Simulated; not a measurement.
# Pulling apart diamond on a (110) plane

A periodic column of 20 atoms of diamond on a (110) plane, 12.6 Å high with a cross-section of 9.02 Å², is opened rigidly by δ between two planes (C and C) that lie 1.26 Å apart in the crystal; no atom relaxes. E is the energy per area over the closed crystal. It reaches 13.54 J/m² at δ = 3.5 Å and 13.552 J/m² at 7 Å, which is taken as W, the work of separation into unrelaxed faces. Rose's binding relation, made for metals, has E = W·[1 - (1 + t)·exp(-t)] with t = δ/λ, so each row gives a t, and t should be a line through zero in δ. At large t a small error in W moves t much: 1 % in W is about 0.05 at t = 3. Level of theory: PBE (plane waves to 420 eV, PAW). All rows share a 11×8×3 k mesh and Fermi-Dirac smearing of 0.05 eV (energies taken to zero smearing), without spin polarisation or spin-orbit coupling.

```
δ (Å)     t  E (J/m²)
-----  ----  --------
0.30   0.68     1.999
0.45   1.03     3.754
0.60   1.42     5.605
0.80   1.98     7.965
1.00   2.62     9.971
1.70      ?         ?
```

### Question
Using a straight line, estimate the missing t at δ = 1.70 from the other rows, showing the fit.

### Answer
With u = δ - 0.63, the rows have u = -0.33000, -0.18000, -0.03000, 0.17000, 0.37000. Means: u 0, t 1.546. About the means, the sum of products is 0.85360 and the sum of squares of u is 0.30800; the slope is their ratio. Least squares gives t = 1.546 + 2.771·u. Residuals (row less fit): 0.048, -0.017, -0.043, -0.037, 0.049; standard error 0.052 (degrees of freedom: 3). The slope gives λ = 0.36 Å, and the line's value at δ = 0 is -0.20, where the relation has zero. The relation's largest opening stress is W/(e·λ) = 13.552/(2.718 × 0.36) × 10 = 139 GPa; the steepest step between computed openings has 123 GPa. At the withheld row, u = 1.07000, so t = 1.546 + 2.771 × 1.07000 = 4.511. The calculation gives 4.77, 0.259 above the prediction (6.3 % of the range of t in the table). The row lies outside the fitted rows, so this is an extrapolation.

The gap closes on the opened faces, whose broken bonds could pair up or carry spin if that were allowed. Openings of 0.15, 1.3, 2.2 and 2.8 Å were run too and aren't shown. Only series are tabulated where E rises all the way to W of 0.6 J/m² or more and the shown t lie near a line through zero, so the table doesn't show how often the relation holds.

In energy, the predicted t means E = 13.552 × [1 - (1 + 4.51)·exp(-4.51)] = 12.73 J/m², against 12.89 J/m² from the run.

Each row is one calculation, so residuals can be the form's limits or numerical noise.
